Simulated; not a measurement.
Consider the following.

End structure of the (100) surface of tetragonal HfO2 (a metastable polymorph) in its 1x1 cell (cut with top plane Hf + 2 O, bottom plane Hf + 2 O), outermost plane spacing 1.80 Å in the ideal cut (in the relaxation 2 Hf–O bonds broke):

```yaml
crystal:
  lattice:
    - [3.60437, 0.00000, 0.00000]
    - [0.00000, 5.26406, 0.00000]
    - [0.00000, 0.00000, 27.00000]
  atoms:
    - { symbol: Hf, position: [0.50000, 0.43951, 0.30702] }
    - { symbol: O, position: [0.00000, 0.22339, 0.29338] }
    - { symbol: O, position: [0.00000, 0.69017, 0.29615] }
    - { symbol: Hf, position: [0.00000, 0.95312, 0.35181] }
    - { symbol: O, position: [0.50000, 0.17115, 0.36082] }
    - { symbol: O, position: [0.50000, 0.68531, 0.36470] }
    - { symbol: Hf, position: [0.50000, 0.56658, 0.43828] }
    - { symbol: O, position: [0.00000, 0.38182, 0.43799] }
    - { symbol: O, position: [0.00000, 0.87491, 0.43027] }
    - { symbol: Hf, position: [0.00000, 0.07634, 0.50000] }
    - { symbol: O, position: [0.50000, 0.27657, 0.50000] }
    - { symbol: O, position: [0.50000, 0.78868, 0.50000] }
    - { symbol: Hf, position: [0.50000, 0.56658, 0.56172] }
    - { symbol: O, position: [0.00000, 0.38182, 0.56201] }
    - { symbol: O, position: [0.00000, 0.87491, 0.56973] }
    - { symbol: Hf, position: [0.00000, 0.95312, 0.64819] }
    - { symbol: O, position: [0.50000, 0.17115, 0.63918] }
    - { symbol: O, position: [0.50000, 0.68531, 0.63530] }
    - { symbol: Hf, position: [0.50000, 0.43951, 0.69298] }
    - { symbol: O, position: [0.00000, 0.22339, 0.70662] }
    - { symbol: O, position: [0.00000, 0.69017, 0.70385] }
```

Set-up: 21 atoms, Hf7O14, 10.8 Å thick at the start; mesh 7x5x1; 0.025 eV smearing; dipole correction on; all atoms relaxed; symmetry of the start imposed; no spin, no spin-orbit, no U.

### Question
What is the computed surface energy (mean of both faces) (PBE run with an electronic-structure code)?

### Answer
1.22 J/m^2

### Question
Predict the ionisation potential (bulk valence edge below the top vacuum level) from PBE.

### Answer
6.73 eV

### Question
What electron affinity (the ionisation potential less the bulk band gap) does PBE give?

### Answer
2.06 eV
